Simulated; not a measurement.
Start from CdS in the zinc blende structure (space group F-43m, No. 216; a = 5.9266 Å).

Modification: cell and atoms relaxed at a pressure of 3 GPa.

Levels (PAW): PBE (420 eV, no spin-orbit coupling); r2SCAN (500 eV, no spin-orbit coupling); HSE06 (420 eV, no spin-orbit coupling); PBE+SOC (420 eV, noncollinear with spin-orbit coupling).

One geometry, relaxed with PBE, under each level:

Notes on the quantities. hole mass: degenerate bands, along [100].

The valence-band top lists the three highest levels at Γ (Kramers pairs under SOC), from the VBM.

| level | band gap | lowest conduction level above the VBM at special points | valence-band top at Γ | electron mass | hole mass | pressure |
|---|---|---|---|---|---|---|
| PBE | 1.15 eV | Γ 1.15 eV; L 3.02 eV; X 3.55 eV; U 4.24 eV | 0.00, 0.00, 0.00 eV | 0.13 mₑ (at Γ) | 0.13, 0.77, 0.77 mₑ (at Γ) | 3.00 GPa |
| r2SCAN | 1.60 eV | Γ 1.60 eV; L 3.49 eV; X 3.85 eV; U 4.60 eV | – | 0.15 mₑ (at Γ) | 0.17, 0.76, 0.76 mₑ (at Γ) | 1.62 GPa |
| HSE06 | 2.17 eV | Γ 2.17 eV; L 4.11 eV; X 4.45 eV | – | – | – | – |
| PBE+SOC | 1.14 eV | Γ 1.14 eV; L 3.00 eV; X 3.54 eV; U 4.22 eV | 0.00, 0.00, -0.04 eV | 0.13 mₑ (at Γ) | 0.18, 0.93 mₑ (at Γ) | 2.94 GPa |

Single points use the geometry relaxed with PBE. Their cutoffs differ, which shifts pressures a little. The spin-orbit shifts are approximate. Load acts through the strain it causes; cell and atoms are relaxed under it. Masses are band curvatures over ±0.01 Å⁻¹ around the edge. Stability against distortions was not tested. Tetrahedral semiconductors of this kind turn to denser phases somewhere between about 1 and 50 GPa; those were not computed, so compressed cells here can lie past the real transition.
